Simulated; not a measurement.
The parent structure is K₂TiF₆ (space group P-3m1, No. 164; a = 5.701 Å, c = 4.603 Å). Axes: x lies along a and z along c of the hexagonal cell.

Method: Kohn–Sham DFT with the r2SCAN functional, run with PAW and 500 eV plane waves, spin-orbit coupling left out.

It is then changed as follows: the cell is scaled by 1.0127 in all directions, atoms relaxed at fixed cell.

**Question.** Predict the stress tensor and what it implies for the stiffness.

**Answer.** Stress of the strained cell less that of the base (GPa, compression positive):
```
  -1.21    0.00    0.00
   0.00   -1.21    0.00
   0.00    0.00   -1.00
```

Then B = −ΔP/(ΔV/V₀) with ΔV/V₀ = 0.0386 gives secant stiffness values (nonlinear terms included at this strain): B (at held cell shape, above the free-shape value) ≈ 29 GPa.

No phonon test of stability was made. The final runs are not spin-polarised.
